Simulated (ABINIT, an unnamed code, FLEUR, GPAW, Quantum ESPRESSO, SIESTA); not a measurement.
## One structure in several programs: ScIn2 (Cmmm, 6 atoms in the cell)

Self-consistent single point, at a second geometry (lattice scaled by 0.98). First geometry:

```
ScIn2
1.0
    2.23410    -6.82859     0.00000
    2.23410     6.82859     0.00000
    0.00000     0.00000     4.45889
Sc In
2 4
Cartesian
  2.23410  -4.69220   2.22945
  2.23410   4.69220   2.22945
  2.23410  -2.40476   0.00000
  2.23410   2.40476   0.00000
  2.23410   0.00000   2.22945
  0.00000   0.00000   0.00000
```

Shared settings, as the unnamed code writes them: kpoints.mp_grid.grid = 4 4 4; scf.occupations.method = gaussian; scf.occupations.width = 0.272 eV. Potentials and cutoffs stand in the table.

```json
[
 {"code": "FLEUR", "model": "PBEsol, all-electron FLAPW (FLEUR), scalar-relativistic valence", "ΔF from the first geometry (meV/atom)": "–", "pressure (GPa)": "–", "largest force (eV/Å)": "0.050", "cutoff": "Kmax 3.8 1/bohr"},
 {"code": "GPAW", "model": "PBEsol, GPAW PAW datasets PBEsol (made by gpaw-setup)", "ΔF from the first geometry (meV/atom)": "-4.2", "pressure (GPa)": "1.71", "largest force (eV/Å)": "0.031", "cutoff": "850 eV"},
 {"code": "unnamed code", "model": "PBEsol, PAW files made with PBE", "ΔF from the first geometry (meV/atom)": "-1.6", "pressure (GPa)": "2.04", "largest force (eV/Å)": "0.043", "cutoff": "default"},
 {"code": "Quantum ESPRESSO", "model": "PBEsol, PseudoDojo standard norm-conserving (PBESOL) pseudopotentials", "ΔF from the first geometry (meV/atom)": "-0.7", "pressure (GPa)": "2.16", "largest force (eV/Å)": "0.047", "cutoff": "80 Ry"},
 {"code": "SIESTA", "model": "GGA PBEsol, numerical atomic orbitals DZP, PseudoDojo PBEsol standard norm-conserving potentials (rewritten from UPF to PSML)", "ΔF from the first geometry (meV/atom)": "-11.3", "pressure (GPa)": "0.88", "largest force (eV/Å)": "0.069", "cutoff": "grid 300 Ry"},
 {"code": "ABINIT", "model": "PBEsol, norm-conserving pseudopotentials (PseudoDojo nc-sr-04 PBEsol standard)", "ΔF from the first geometry (meV/atom)": "-0.7", "pressure (GPa)": "2.15", "largest force (eV/Å)": "0.047", "cutoff": "39 Ha"}
]
```

Size of the force on each atom (eV/Å): Sizes of forces hide their directions.

```tsv
code	Sc1	Sc2	In3	In4	In5	In6
FLEUR	0.040	0.040	0.050	0.050	0.000	0.000
GPAW	0.027	0.027	0.031	0.031	0.000	0.000
unnamed code	0.036	0.036	0.043	0.043	0.000	0.000
Quantum ESPRESSO	0.039	0.039	0.047	0.047	0.000	0.000
SIESTA	0.069	0.069	0.040	0.040	0.000	0.000
ABINIT	0.039	0.039	0.047	0.047	0.000	0.000
```

A dash marks a value that a program does not give, or that is left out as unsure.

The spread over the programs that give each value: ΔF from the first geometry within 10.6 meV/atom; pressure within 1.28 GPa; largest force within 0.038 eV/Å.

SIESTA uses small atom-centred bases, whose incompleteness enters pressures, forces and empty levels differently from a plane-wave cutoff. FLEUR treats all electrons, but the usual bases taken here (sphere radii, linearisation, local orbitals, empty states) were not tested for convergence, so the values are no reference for the others. The unnamed code's pressure is given at a fixed set of plane waves, as the other plane-wave codes print theirs. In the pressure, SIESTA (by 1.22) lies more than 1 GPa from the median of the plane-wave programs.

The shared mesh is coarse (it stands for a supercell whose shortest vector is 17 Å), so the values are not converged in it.

The starting cell comes from a database of computed structures (which also holds hypothetical and non-ambient phases and stackings), without a prior relaxation at this level. For this run, on top of that: lattice scaled by 0.98.

Left out of this page: Elk (not drawn, or without a comparable value).

Keys are those of the unnamed code.
